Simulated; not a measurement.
Given:

```yaml
crystal:
  lattice:
    - [0.00000, 2.72044, 2.77963]
    - [2.72044, 0.00000, 2.77963]
    - [2.72044, 2.72044, 0.00000]
  atoms:
    - { symbol: Al, position: [0.00000, 0.00000, 0.00000] }
    - { symbol: P, position: [0.25000, 0.25000, 0.25000] }
```

These are PBE with spin-orbit coupling, rigid bands (plane waves, PAW) values and carry that method's errors. Condition of this run: uniaxial stress along [001] of -1.4 GPa (compression positive) (the target of the relaxation). Cell: cell and atoms relaxed with PBEsol, then loaded as said.

What conductivity effective mass do dilute electrons have at 300 K?

0.40 (x), 0.40 (y), 0.28 (z) mₑ.

Predict the hole conductivity mass (n e² τ/σ) at 300 K, by direction if it differs.

0.57 (x), 0.57 (y), 0.74 (z) mₑ.

And the band gap?

1.51 eV at this level; semilocal functionals usually fall short of the measured gap.

Rigid bands, one relaxation time for all states, no polarons. Geometry: cell and atoms relaxed with PBEsol.
